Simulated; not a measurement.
Results of PBEsol (plane waves, PAW) for WB (Cmcm, No. 63; CrB type).

Run with plane-wave cutoff 520 eV, 20×20×20 k mesh, Fermi–Dirac smearing of 0.067 eV, no spin polarisation, scalar-relativistic PAW data made under PBE.

Computed at the level's own relaxed cell.

Hill averages of the elastic tensor: K = 359.2 GPa, G = 203.6 GPa. Volume 10.261 Å³/atom, mean atomic mass 97.326 u.

Q: Work out the density, the sound velocities of a polycrystal and the elastic Debye temperature at this level.

A: ρ = 1.66054 × 97.326/10.261 = 15.750 g/cm³. v_l = √[(K + 4G/3)/ρ] = 6.328 km/s and v_t = √(G/ρ) = 3.595 km/s. The mean follows from 3/v_m³ = 1/v_l³ + 2/v_t³: v_m = 3.997 km/s. Θ_D = (ħ/k_B) v_m (6π²/V)^(1/3) = 76.38 K Å s/km × 3.997 × 1.7937 Å⁻¹ = 548 K, counting all atoms of the cell.

Note: the relaxation could not lower the start's symmetry, so the cell can be a saddle point above a distorted one.
